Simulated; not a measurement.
**A computed series for GaSe: response to strain**

Start from GaSe in the beta-GaS type structure (space group P6_3/mmc, No. 194; a = 3.769 Å, c = 15.960 Å; layered, stacked along the Cartesian z axis). Axes: x lies along a and z along c of the hexagonal cell.

Strains are applied to the cell and any free atomic positions relax; under biaxial strain the out-of-plane vector relaxes too.

All numbers come from PBE-D3(BJ) (PAW, no spin-orbit coupling).

Task: Only one of these has a direct gap. Which?
A. biaxial strain −2.04 %, plane normal [001], relaxed out of plane
B. isotropic strain +1.96 %
C. uniaxial strain ε_xx = −5.60 %
D. biaxial strain −2.13 %, plane normal [001], relaxed out of plane

Result: B, isotropic strain +1.96 %. Computed: biaxial strain −2.04 %, plane normal [001], relaxed out of plane: indirect, Γ → M; uniaxial strain ε_xx = −5.60 %: indirect, Γ → S; biaxial strain −2.13 %, plane normal [001], relaxed out of plane: indirect, Γ → M; isotropic strain +1.96 %: direct at Γ

Whether these cells are dynamically stable was not tested. Labels are those of the standard path for the cell's own space group.
